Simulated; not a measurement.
Substrate model: beta-cristobalite SiO2(100) with geminal silanols, 2x2 cell, lowest Si atoms H-capped and held; cell 10.3 x 10.3 Å; in-plane lattice constant set by hand; about 5 Å thick over the host's atoms, 20 atoms held. Computed with PBE-D3(BJ) (plane waves to 420 eV, PAW). k mesh 1 x 1 x 1. The slab states were run without spin polarisation. Results hold for this slab, coverage and mesh. Electronic energies at 0 K: ends relaxed, saddle points by climbing-image NEB or a search from the band's top, no zero-point energy. A partial Hessian shows a single imaginary mode at the top, within the atoms moved. The ends were relaxed from one prepared geometry each.

Consider this step: H2O attacks the fragment of TMG (twice exchanged) and alkane forms, starting from the surface left by an earlier step (the surface fragment of TMG exchanges a second ligand with a neighbouring O-H group), after CH4 has left.

Start:

```
atom    x (Å)  y (Å)   z (Å)
------  -----  -----  ------
O(40)   1.889  5.042   6.154
O(50)   4.740  5.616   7.081
Ga(a0)  3.044  5.124   7.600
C(a5)   2.453  5.725   9.355
H(a6)   2.953  5.144  10.138
H(a7)   2.705  6.784   9.495
H(a8)   1.369  5.595   9.438
O(c0)   2.922  3.044   7.547
H(c1)   2.258  2.994   6.831
H(c2)   3.584  2.332   7.331
```

End:

```
atom    x (Å)  y (Å)   z (Å)
------  -----  -----  ------
O(40)   2.007  5.051   6.009
O(50)   4.804  5.618   7.016
Ga(a0)  3.334  4.533   7.087
C(a5)   2.295  6.099   9.304
H(a6)   2.358  6.594  10.281
H(a7)   3.004  6.607   8.634
H(a8)   1.277  6.166   8.908
O(c0)   3.280  3.076   8.101
H(c1)   2.565  5.044   9.462
H(c2)   3.622  2.290   7.621
```

### Question
Give the geometry at the top of the path.

### Answer
```
atom    x (Å)  y (Å)  z (Å)
------  -----  -----  -----
O(40)    1.98   4.98   6.00
O(50)    4.76   5.75   7.00
Ga(a0)   3.24   4.77   7.27
C(a5)    2.35   4.97   9.23
H(a6)    2.29   4.38  10.16
H(a7)    2.92   5.87   9.52
H(a8)    1.32   5.22   8.96
O(c0)    3.68   3.09   8.01
H(c1)    2.91   3.77   8.80
H(c2)    3.64   2.21   7.56
```
It lies 1.60 eV over the start.

Here TMG is trimethylgallium. The cristobalite slab is an idealised model of a hydroxylated silica surface, not a relaxed bulk phase.
